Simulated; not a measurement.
A periodic cell of ZrN (rock salt) whose third vector is tilted, so that it holds one planar fault; atoms relaxed along the normal.

```xyz
20
Lattice="4.5952 0.0000 0.0000 0.0000 3.2493 0.0000 0.0000 2.4370 16.2465" Properties=species:S:1:pos:R:3 pbc="T T T"
Zr     0.0000     0.0000    15.2515
N      2.2976     0.0000    15.2569
Zr     2.2976     1.6246     0.9950
N      0.0000     1.6246     0.9896
Zr     0.0000     0.0000     2.5365
N      2.2976     0.0000     2.5157
Zr     2.2976     1.6246     4.1214
N      0.0000     1.6246     4.1313
Zr     0.0000     0.0000     5.7342
N      2.2976     0.0000     5.7332
Zr     2.2976     1.6246     7.3367
N      0.0000     1.6246     7.3275
Zr     0.0000     0.0000     8.9097
N      2.2976     0.0000     8.9190
Zr     2.2976     1.6246    10.5123
N      0.0000     1.6246    10.5133
Zr     0.0000     0.0000    12.1251
N      2.2976     0.0000    12.1152
Zr     2.2976     1.6246    13.7100
N      0.0000     1.6246    13.7308
```

k-points: Γ-centred 9×12×3 mesh; occupations: Fermi-Dirac, 0.10 eV; spin polarisation not allowed. Scalar-relativistic, no spin-orbit coupling.

Task: By how much is the crystal slipped, and what fault energy does PBE run with an electronic-structure code give against the unslipped cell?

Result: On the {110} plane the upper crystal moved by 9/12 of 1/2<110>, a shift of (0.00, 2.44) Å; the fault energy is 1320 mJ/m² at the held height of the stack.
